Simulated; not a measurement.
Run on a (001) slab of InP (cut from a parent of space group no. 216; 8 atoms in the cell): self-consistent single point

Computed with PBE, PAW files (plane waves).

Input as run:

Input:
```yaml
crystal:
  lattice:
    - [4.106675, 0.000000, 0.000000]
    - [-4.106675, 4.106675, 0.000000]
    - [0.000000, 0.000000, 24.331900]
  atoms:
    - { symbol: In, position: [0.000000, 0.000000, 0.469672] }
    - { symbol: In, position: [1.000000, 0.500000, 0.348349] }
    - { symbol: In, position: [0.000000, 0.000000, 0.712312] }
    - { symbol: In, position: [1.000000, 0.500000, 0.590990] }
    - { symbol: P, position: [0.500000, 0.500000, 0.409010] }
    - { symbol: P, position: [0.500000, 0.000000, 0.287688] }
    - { symbol: P, position: [0.500000, 0.500000, 0.651651] }
    - { symbol: P, position: [0.500000, 0.000000, 0.530333] }
kpoints:
  mp_grid:
    grid: [5, 5, 1]
hamiltonian:
  xc: pbe
  pseudopotentials:
    paw: { folder: ./paw }
    kind: paw
efield:
  axis: 3
  dipole_correction: true
scf:
  occupations:
    method: methfessel_paxton
    width: 0.0037 Ry
output:
  forces: true
  eigenvalues: true
```

Output (repeated stretches shortened):

```
WARN basis.ecutwfc = 420 eV, the default
Pseudopotentials: kind: paw
Pseudopotential: In, paw, valence charge 13
Pseudopotential: P, paw, valence charge 5
Crystal: 8 atoms, lattice volume = 410.352 Å³
Basis set: ecut = 420 eV, 8009 PW (Γ), exchange–correlation on 60×80×360 points (8 copies of the dense FFT grid, shifted against one another)
Bands: 44, of which v1, the nominal top of the filled ones, is band 36 counted from 1 (35 counted from 0)
Symmetry: 4 space group operations
Space group: Pmm2 (ITA 25), of the structure as read, at distance tolerance 7.4e-5 Å
k-points: 9 of 25
Initial density: superposition of atomic densities (neutral atoms: chi_scale 0, normalization atom)
Initial wavefunctions: pseudopotential atomic-orbital guess
Eigensolver: davidson
Functional: x = pbe(κ = 0.804, μ = 0.2195149727645171), c = pbe(β = 0.06672455060314922)
SCF iter   1: F=—  HF=-25414.986305 eV  |F-HF|=—  |Δ(HF+E_count)|=         —  Δρ=2.99e-2  dr2=3.35e1  ethr=3.10e-3  p=-0.000 e·Å  D=-2.20e-8 V/Å  ΔV_dip=0.00 eV  dr2_dipole=2.54e1  V_vac-E_F(+/−)=5.83/5.83 eV  ⟨swp⟩=10.6  Hψ=2137  notcnv=0  defer=3
all-band conjugate gradients solve this SCF's bands
efield: sawtooth ramp at fractional position 0.9500 (placed from the atoms, in the widest stretch of the axis that holds none …
preconditioner: auto → LDOS
SCF iter   2: F=—  HF=-25415.914811 eV  |F-HF|=—  |Δ(HF+E_count)|=   9.29e-1  S|Δr|=    0.00e0  Δρ=2.92e-2  dr2=7.87e1  ethr=3.10e-3  p=0.291 e·Å  D=1.29e-1 V/Å  ΔV_dip=-3.13 eV  dr2_dipole=5.26e1  V_vac-E_F(+/−)=4.20/7.32 eV  ⟨swp⟩=4.4  Hψ=962  [...]
SCF iter   3: F=—  HF=-25413.226292 eV  |F-HF|=—  |Δ(HF+E_count)|=    2.69e0  S|Δr|=    0.00e0  Δρ=1.18e-2  dr2=8.44e0  ethr=3.10e-3  p=0.302 e·Å  D=1.33e-1 V/Å  ΔV_dip=-3.24 eV  dr2_dipole=7.84e0  V_vac-E_F(+/−)=3.53/6.77 eV  ⟨swp⟩=4.2  Hψ=929  [...]
SCF iter   4: F=—  HF=-25412.736055 eV  |F-HF|=—  |Δ(HF+E_count)|=   4.90e-1  S|Δr|=    0.00e0  Δρ=5.31e-3  dr2=5.04e-1  ethr=3.10e-3  p=0.193 e·Å  D=8.50e-2 V/Å  ΔV_dip=-2.07 eV  dr2_dipole=2.42e-1  V_vac-E_F(+/−)=4.58/6.65 eV  ⟨swp⟩=2.9  Hψ=765  [...]
SCF iter   5: F=—  HF=-25412.699941 eV  |F-HF|=—  |Δ(HF+E_count)|=   3.61e-2  S|Δr|=    0.00e0  Δρ=2.57e-3  dr2=2.42e-1  ethr=7.00e-4  p=0.176 e·Å  D=7.76e-2 V/Å  ΔV_dip=-1.89 eV  dr2_dipole=1.04e-1  V_vac-E_F(+/−)=4.61/6.50 eV  ⟨swp⟩=2.0  Hψ=447  [...]
SCF iter   6: F=—  HF=-25412.693276 eV  |F-HF|=—  |Δ(HF+E_count)|=   6.67e-3  S|Δr|=    0.00e0  Δρ=1.16e-3  dr2=3.37e-2  ethr=3.37e-4  p=0.172 e·Å  D=7.59e-2 V/Å  ΔV_dip=-1.85 eV  dr2_dipole=2.85e-3  V_vac-E_F(+/−)=4.56/6.41 eV  ⟨swp⟩=1.8  Hψ=447  [...]
SCF iter   7: F=—  HF=-25412.692023 eV  |F-HF|=—  |Δ(HF+E_count)|=   1.25e-3  S|Δr|=    0.00e0  Δρ=6.37e-4  dr2=1.06e-2  ethr=4.68e-5  p=0.168 e·Å  D=7.41e-2 V/Å  ΔV_dip=-1.80 eV  dr2_dipole=2.68e-5  V_vac-E_F(+/−)=4.54/6.34 eV  ⟨swp⟩=1.9  Hψ=408  [...]
SCF iter   8: F=—  HF=-25412.690948 eV  |F-HF|=—  |Δ(HF+E_count)|=   1.07e-3  S|Δr|=    0.00e0  Δρ=2.95e-4  dr2=2.01e-3  ethr=1.48e-5  p=0.162 e·Å  D=7.16e-2 V/Å  ΔV_dip=-1.74 eV  dr2_dipole=7.35e-5  V_vac-E_F(+/−)=4.54/6.28 eV  ⟨swp⟩=2.1  Hψ=476  [...]
SCF iter   9: F=—  HF=-25412.690691 eV  |F-HF|=—  |Δ(HF+E_count)|=   2.57e-4  S|Δr|=    0.00e0  Δρ=1.54e-4  dr2=5.15e-4  ethr=2.79e-6  p=0.160 e·Å  D=7.05e-2 V/Å  ΔV_dip=-1.72 eV  dr2_dipole=3.46e-6  V_vac-E_F(+/−)=4.54/6.26 eV  ⟨swp⟩=1.9  Hψ=466  [...]
SCF iter  10: F=—  HF=-25412.690632 eV  |F-HF|=—  |Δ(HF+E_count)|=   5.87e-5  S|Δr|=    0.00e0  Δρ=5.73e-5  dr2=3.21e-5  ethr=7.15e-7  p=0.159 e·Å  D=7.00e-2 V/Å  ΔV_dip=-1.70 eV  dr2_dipole=4.73e-7  V_vac-E_F(+/−)=4.55/6.25 eV  ⟨swp⟩=2.1  Hψ=578  [...]
SCF iter  11: F=—  HF=-25412.690575 eV  |F-HF|=—  |Δ(HF+E_count)|=   5.66e-5  S|Δr|=    0.00e0  Δρ=2.54e-5  dr2=6.89e-6  ethr=4.46e-8  p=0.159 e·Å  D=7.00e-2 V/Å  ΔV_dip=-1.70 eV  dr2_dipole=3.78e-7  V_vac-E_F(+/−)=4.55/6.25 eV  ⟨swp⟩=2.0  Hψ=711  [...]
SCF iter  12: F=—  HF=-25412.690575 eV  |F-HF|=—  |Δ(HF+E_count)|=   4.87e-7  S|Δr|=    0.00e0  Δρ=1.15e-5  dr2=2.93e-6  ethr=9.57e-9  p=0.159 e·Å  D=7.01e-2 V/Å  ΔV_dip=-1.71 eV  dr2_dipole=8.46e-7  V_vac-E_F(+/−)=4.55/6.25 eV  ⟨swp⟩=2.0  Hψ=695  [...]
SCF iter  13: F=—  HF=-25412.690575 eV  |F-HF|=—  |Δ(HF+E_count)|=   3.82e-8  S|Δr|=    0.00e0  Δρ=3.87e-6  dr2=1.52e-7  ethr=4.07e-9  p=0.159 e·Å  D=7.02e-2 V/Å  ΔV_dip=-1.71 eV  dr2_dipole=9.22e-10  V_vac-E_F(+/−)=4.55/6.25 eV  ⟨swp⟩=2.8  Hψ=680  [...]
SCF iter  14: F=-25412.690575 eV  HF=-25412.690575 eV  |F-HF|=3.57e-8  |Δ(HF+E_count)|=   1.18e-8  S|Δr|=    0.00e0  Δρ=1.14e-6  dr2=2.50e-8  ethr=1.39e-10  p=0.159 e·Å  D=7.02e-2 V/Å  ΔV_dip=-1.71 eV  dr2_dipole=2.20e-8  V_vac-E_F(+/−)=4.55/6.25 eV [...]
SCF 1 converged in 14 iterations: F = -25412.690575 eV  dr2 = 2.50e-8
SCF converged after 14 iterations
Stability not checked (fill_not_monotonic)
Free energy (F): -25412.690575 eV
Harris-Foulkes:  -25412.690575 eV  (|F-HF|=3.57e-8)
Internal energy: -25412.689999 eV  (E = F + TS)
E sigma→0 (E₀):  -25412.690431 eV
Entropy (-TS):   -0.000576 eV (-0.072 meV/atom)
Fermi energy:    0.749370 eV
Dipole field:    D = 0.070317 V/Å  (p = 0.159462 e·Å, saw-weighted, corrected)
Work function:   Φ+ = 4.5451 eV   Φ− = 6.2562 eV
Levels:          The Fermi level and band energies are counted from a zero that moves with the ramp; work functions are not
--- Per-component energies (eV) ---
  E_band       = -653.436034
  E_kinetic    = 1144.552050
  E_local      = -35507.138967  (includes V_loc(G=0)·N_el)
  E_nonlocal   = 1438.869996
  E_hartree    = 17003.751468
  E_xc         = -859.673223
  E_vxc        = -596.445034  (∫ρ·V_xc dr)
  E_paw        = -19069.865703  (= ΣΔE_a)
  E_vpaw       = -1139.125544  (= ΣTr[D̂ρ^β])
  E_aug_tail   = 0.000599  (compensation charges beyond the density's cutoff)
  E_efield     = 0.005606  (sawtooth field / dipole correction)
  E_vefield    = -1.649455  (∫n·V_field dr)
  E_ewald      = 10436.808174
  E_smearing   = -0.000576  (= −TS)
  E_closure    = 0.000000  (closes the sum)
  Σ components = -25412.690575   (vs F -25412.690575, Δ=0.00e0)
--- Forces (eV/Å), atoms counted from 1 ---
  atom   1  In     0.00000000     0.00000000    -0.25515835
  atom   2  In     0.00000000     0.00000000    -0.36000935
  atom   3  In     0.00000000     0.00000000     0.79670023
  atom   4  In     0.00000000     0.00000000    -0.28925196
  atom   5  P      0.00000000     0.00000000     0.40022914
  atom   6  P      0.00000000     0.00000000    -0.28992512
  atom   7  P      0.00000000     0.00000000    -0.20317485
  atom   8  P      0.00000000     0.00000000     0.20055023
  max |Σ_I F_I| component: 4.00e-5 eV/Å
--- Band table (eV; the first three rows and the last of 9) ---
  k-point 0: bands = ["-13.9089", "-13.7514", "-13.7300", "-13.7160", "-13.6574", "-13.6054", "-13.5852", "-13.5566", "-13.5416", "-13.5393", "-13.4947", "-13.4371", "-13.4214", "-13.3510", "-13.3063", "-13.0584", "-12.9415", "-12.8880", "-12.8310", [...]
  k-point 1: bands = ["-13.8926", "-13.7722", "-13.7497", "-13.6933", "-13.6474", "-13.6150", "-13.5814", "-13.5654", "-13.5461", "-13.5403", "-13.4759", "-13.4501", "-13.4348", "-13.3397", "-13.3144", "-13.0386", "-12.9401", "-12.9185", "-12.8147", [...]
  k-point 2: bands = ["-13.8661", "-13.8303", "-13.7469", "-13.6758", "-13.6426", "-13.6297", "-13.5956", "-13.5559", "-13.5480", "-13.5396", "-13.4834", "-13.4440", "-13.4313", "-13.3274", "-13.3189", "-13.0070", "-12.9670", "-12.9378", "-12.7911", [...]
  k-point 8: bands = ["-13.8987", "-13.8133", "-13.7235", "-13.6581", "-13.6419", "-13.6343", "-13.5589", "-13.5520", "-13.5492", "-13.5337", "-13.4998", "-13.4871", "-13.4191", "-13.3304", "-13.3250", "-13.0512", "-12.9546", "-12.8855", "-12.8154", [...]
```

The run converged in 14 iterations.

The starting cell comes from a database of computed structures (which also holds hypothetical and non-ambient phases and stackings), without a prior relaxation at this level. The slab is cut from that crystal, and its faces are unrelaxed. Its lattice was rescaled in the plane by a random factor within 2.5 % of one. Spin polarisation is off, though cut faces can carry moments; the slab shows no gap.
